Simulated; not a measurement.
The reference is MoS₂ in the 3R-MoS2 type structure (space group R3m, No. 160; a = 3.153 Å, c = 17.991 Å (hexagonal axes); layered, stacked along the Cartesian z axis).

Levels (PAW): PBE-D3(BJ) (420 eV, without spin-orbit coupling); HSE06 (420 eV, no SOC).

Its gap is 0.77 eV with PBE-D3(BJ) and 1.30 eV with HSE06.

It is then changed as follows: the layers are restacked (two layers a cell, second turned by 180° and shifted by (a₁+a₂)/3, start P6_3/mmc; shifts [u, v] are in units of the layer's in-plane vectors (at 120° in hexagonal layers), while a₁, a₂ are such vectors taken at 60°) and relaxed. This puts the facing S atoms of neighbouring layers directly above each other, a hypothetical stacking that is higher in energy than the reference and isn't the natural 2H-MoS₂, though the space group is the same.

With PBE-D3(BJ) the gap becomes 1.19 eV.

Q: If the HSE06 correction stayed the same, what would the HSE06 gap be, and what does the HSE06 run give?

A: A rigid correction of +0.53 eV gives 1.72 eV. The HSE06 run gives 1.77 eV, so the correction itself changes by +0.05 eV.

Single points use the geometry relaxed with PBE-D3(BJ). HSE06 was sampled on its mesh, a few special points and the semilocal edge points, so its gap is an upper bound. Whether these cells are dynamically stable was not tested. The relaxations include D3(BJ) dispersion. The HSE06 single points have no dispersion term, which doesn't change the gap at a fixed geometry.
